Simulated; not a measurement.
Defect migration in rutile SnO2: interstitial Li, charge state +1. The step: a direct jump of one Li atom; the atom moves 1.62 Å along (0.00, 0.00, -0.50) of the unit cell; the moving atom starts with neighbours 4 O at 1.87 Å and ends with 4 O at 1.87 Å. A PBE band (plane-wave PAW, one k-point at (0.250, 0.250, 0.250), 72 host sites, 17 SCF runs with any check of the saddle's order, static, no finite-size correction) gives a forward barrier of 0.13 eV. The saddle point's order was not checked, and it lies on a symmetry element of the cell, where a band can be held. The charge state is imposed; whether it is stable for some Fermi level was not computed. Sites that were not tried may lie lower.

Single points at the band's start and saddle point can refine it. Rough cost of one point, in units of the band's mean SCF on the same machine:

| Level | Cost of one point |
|---|---|
| PBE, a 2×2×2 k-point mesh shifted by half a step | about 4 |
| r2SCAN at 500 eV, one k-point at (0.250, 0.250, 0.250) | about 2 |

Which of these move the barrier by more than 0.1 eV, and how far does each move it?

Not one does. PBE, a 2×2×2 k-point mesh shifted by half a step: 0.00 eV; r2SCAN at 500 eV, one k-point at (0.250, 0.250, 0.250): +0.03 eV. Each functional is compared with PBE at the same k-points.

The program is a quantum-chemistry and plane-wave code.
